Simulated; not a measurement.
Consider a (0001) superlattice of 6 layers of ZnSe and 6 of MgS (both in the wurtzite type), in-plane lattice that of ZnSe; the cell holds Zn6Se6Mg6S6 (ZnSe and MgS held in this type, which need not be the stable form). Offsets are the edge of MgS less that of ZnSe. Slopes are taken along +c, the direction from cation to anion in the bonds parallel to the c axis.

Levels used, each named beside its values: PBE (plane waves to 420 eV, PAW); HSE06 (plane waves to 420 eV, PAW). Geometries and values that name no level are of the first. No spin–orbit coupling; PBE gaps are too small against experiment. Its k-point mesh 9×9×1, Fermi–Dirac width 0.01 eV. HSE06 ran on meshes of its own (6×6×3); its edges and gaps are taken over the mesh and over extra points off it, mostly where PBE has its edges.

Q: Predict its period, gap and band alignment.

A: 
- period = 39.52 Å
- in-plane lattice vector = 4.048 Å
- PBE gap of the superlattice over the mesh and listed points off it = 1.43 eV
- slope of the mean potential energy in ZnSe = -0.9 MV/cm × e
- slope of the mean potential energy in MgS = +1.9 MV/cm × e
- valence offset, MgS less ZnSe (PBE) = -1.26 eV
- valence offset, MgS less ZnSe (HSE06 edges on the PBE line-up) = -1.35 eV
